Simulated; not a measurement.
## Input and output of a self-consistent single point for TaSe₂ (P6_3/mmc, 6 atoms in the cell) (unnamed code)

Method of the run: LDA (PW92), default PAW files made with PBE (plane waves; the unnamed code).

This input was run:

Unnamed-code input:
```yaml
# TaSe2
crystal:
  lattice:
    - [3.43000000, 0.00000000, 0.00000000]
    - [-1.71500000, 2.97046700, 0.00000000]
    - [0.00000000, 0.00000000, 12.71000000]
  atoms:
    - { symbol: Ta, position: [0.00000000, 0.00000000, 0.25000000] }
    - { symbol: Ta, position: [0.00000000, 0.00000000, 0.75000000] }
    - { symbol: Se, position: [0.33333300, 0.66666700, 0.11800000] }
    - { symbol: Se, position: [0.66666700, 0.33333300, 0.61800000] }
    - { symbol: Se, position: [0.33333300, 0.66666700, 0.38200000] }
    - { symbol: Se, position: [0.66666700, 0.33333300, 0.88200000] }
kpoints:
  mp_grid: { grid: [11, 11, 3] }
hamiltonian:
  xc: lda
  pseudopotentials: { kind: paw }
scf:
  occupations: { method: cold, width: 0.272 eV }
output:
  forces: true
  eigenvalues: true
  stress: true
```

Log, with long lists cut:

```
WARN the atoms were moved onto the symmetric positions of the space group found under crystal.symmetry.tolerance 1.0e-5 (fractional …
WARN basis.ecutwfc = 420 eV, the default
WARN dft: RAYON_NUM_THREADS=1 ignored (pool sized by the plan → 1); use --threads N
Pseudopotentials: kind: paw
Pseudopotential: Ta, paw, valence charge 13
Pseudopotential: Se, paw, valence charge 16
Crystal: 6 atoms, lattice volume = 129.498 Å³
Basis set: ecut = 420 eV, 2515 PW (Γ)
Bands: 54, of which v1, the nominal top of the filled ones, is band 45 counted from 1 (44 counted from 0)
Symmetry: 24 space group operations
Space group: P63/mmc (ITA 194), of the structure as read, at distance tolerance 5.1e-5 Å
k-points: 32 of 363
PAW frozen core: Ta, regenerated for the run's functional, and the local potential with it
PAW frozen core: Se, regenerated for the run's functional, and the local potential with it
Initial density: superposition of atomic densities (neutral atoms: chi_scale 0, normalization atom), corrected by the library's trained network
Initial wavefunctions: pseudopotential atomic-orbital guess
Eigensolver: davidson
Functional: x = slater, c = lda
SCF iter   1: F=—  HF=-40903.253459 eV  |F-HF|=—  |Δ(HF+E_count)|=         —  Δρ=5.52e-3  dr2=1.89e-2  ethr=1.77e-3  ⟨swp⟩=5.0  Hψ=6232  notcnv=0
all-band conjugate gradients solve this SCF's bands
preconditioner: auto → LDOS
SCF iter   2: F=—  HF=-40903.253778 eV  |F-HF|=—  |Δ(HF+E_count)|=   3.20e-4  S|Δr|=    0.00e0  Δρ=9.95e-4  dr2=1.06e-3  ethr=2.10e-5  ⟨swp⟩=2.0  Hψ=3324  notcnv=0
SCF iter   3: F=—  HF=-40903.253670 eV  |F-HF|=—  |Δ(HF+E_count)|=   1.08e-4  S|Δr|=    0.00e0  Δρ=4.38e-4  dr2=2.83e-4  ethr=1.18e-6  ⟨swp⟩=2.0  Hψ=3036  notcnv=0
SCF iter   4: F=—  HF=-40903.253537 eV  |F-HF|=—  |Δ(HF+E_count)|=   1.33e-4  S|Δr|=    0.00e0  Δρ=2.07e-4  dr2=3.94e-5  ethr=3.15e-7  ⟨swp⟩=2.0  Hψ=3038  notcnv=0
SCF iter   5: F=—  HF=-40903.253542 eV  |F-HF|=—  |Δ(HF+E_count)|=   4.80e-6  S|Δr|=    0.00e0  Δρ=6.69e-5  dr2=4.32e-6  ethr=4.37e-8  ⟨swp⟩=2.0  Hψ=2172  notcnv=0
SCF iter   6: F=—  HF=-40903.253543 eV  |F-HF|=—  |Δ(HF+E_count)|=   9.85e-7  S|Δr|=    0.00e0  Δρ=1.49e-5  dr2=2.86e-7  ethr=4.80e-9  ⟨swp⟩=2.0  Hψ=2057  notcnv=0
SCF iter   7: F=-40903.253543 eV  HF=-40903.253543 eV  |F-HF|=5.07e-8  |Δ(HF+E_count)|=  4.51e-10  S|Δr|=    0.00e0  Δρ=3.48e-6  dr2=5.58e-8  ethr=1.11e-10  ⟨swp⟩=8.3  Hψ=6492  notcnv=0
SCF 1 converged in 7 iterations: F = -40903.253543 eV  dr2 = 5.58e-8
SCF converged after 7 iterations
Stability not checked (fill_not_monotonic)
Free energy (F): -40903.253543 eV
Harris-Foulkes:  -40903.253543 eV  (|F-HF|=5.07e-8)
Internal energy: -40903.222326 eV  (E = F + TS)
E sigma→0 (E₀):  -40903.243137 eV
Entropy (-TS):   -0.031217 eV (-5.203 meV/atom)
Fermi energy:    11.139273 eV
--- Per-component energies (eV) ---
  E_band       = -1753.077937
  E_kinetic    = 1210.943261
  E_local      = -11032.915031  (includes V_loc(G=0)·N_el)
  E_nonlocal   = -2316.424693
  E_hartree    = 5286.125901
  E_xc         = -849.804380
  E_vxc        = -804.425532  (∫ρ·V_xc dr)
  E_paw        = -23605.615014  (= ΣΔE_a)
  E_vpaw       = 617.492432  (= ΣTr[D̂ρ^β])
  E_aug_tail   = -0.002033  (compensation charges beyond the density's cutoff)
  E_ewald      = -9604.917592
  E_core_change = 9.387255  (= ΣΔE_core)
  E_smearing   = -0.031217  (= −TS)
  E_closure    = 0.000000  (closes the sum)
  Σ components = -40903.253543   (vs F -40903.253543, Δ=0.00e0)
--- Forces (eV/Å), atoms counted from 1 ---
  atom   1  Ta    -0.00000000    -0.00000000    -0.00000000
  atom   2  Ta     0.00000000     0.00000000     0.00000000
  atom   3  Se     0.00000000    -0.00000000     0.37638649
  atom   4  Se    -0.00000000     0.00000000     0.37638649
  atom   5  Se     0.00000000    -0.00000000    -0.37638649
  atom   6  Se    -0.00000000     0.00000000    -0.37638649
  max |Σ_I F_I| component: 1.11e-16 eV/Å
--- Stress (GPa, compression-positive) ---
       -3.768836       0.000000       0.000000
        0.000000      -3.768836      -0.000000
        0.000000      -0.000000      -4.475181
  P = ⅓ Tr σ = -4.0043 GPa (-40.043 kbar)
  The stress holds the Pulay correction. Without it, at fixed plane waves, as pw.x and ABINIT print it: P = -4.0398 GPa
--- Band table (eV; the first three rows and the last of 32) ---
  k-point 0: bands = ["-56.8604", "-56.8604", "-36.2355", "-36.2355", "-36.2353", "-36.2353", "-36.2351", "-36.2351", "-36.2349", "-36.2349", "-36.2215", "-36.2215", "-36.2213", "-36.2213", "-36.2208", "-36.2208", "-36.2205", "-36.2205", "-36.2153", [...]
  k-point 1: bands = ["-56.8604", "-56.8604", "-36.2354", "-36.2354", "-36.2354", "-36.2354", "-36.2350", "-36.2350", "-36.2350", "-36.2350", "-36.2215", "-36.2215", "-36.2214", "-36.2214", "-36.2207", "-36.2207", "-36.2206", "-36.2206", "-36.2153", [...]
  k-point 2: bands = ["-56.8597", "-56.8597", "-36.2354", "-36.2353", "-36.2353", "-36.2351", "-36.2351", "-36.2350", "-36.2349", "-36.2347", "-36.2216", "-36.2216", "-36.2213", "-36.2213", "-36.2209", "-36.2208", "-36.2206", "-36.2205", "-36.2152", [...]
  k-point 31: bands = ["-56.8505", "-56.8505", "-36.2346", "-36.2346", "-36.2340", "-36.2339", "-36.2335", "-36.2334", "-36.2334", "-36.2334", "-36.2222", "-36.2222", "-36.2217", "-36.2216", "-36.2213", "-36.2213", "-36.2210", "-36.2210", [...]
```

The run converged in 7 iterations.

The starting cell comes from a database of published, mostly measured structures (it also holds non-ambient and calculated ones), without a prior relaxation at this level. Spin-orbit coupling is off. Spin polarisation is off. With a pressure of about -4 GPa the cell is away from its equilibrium volume at this level. The unnamed code's pressure includes its estimate of the finite-basis (Pulay) stress.
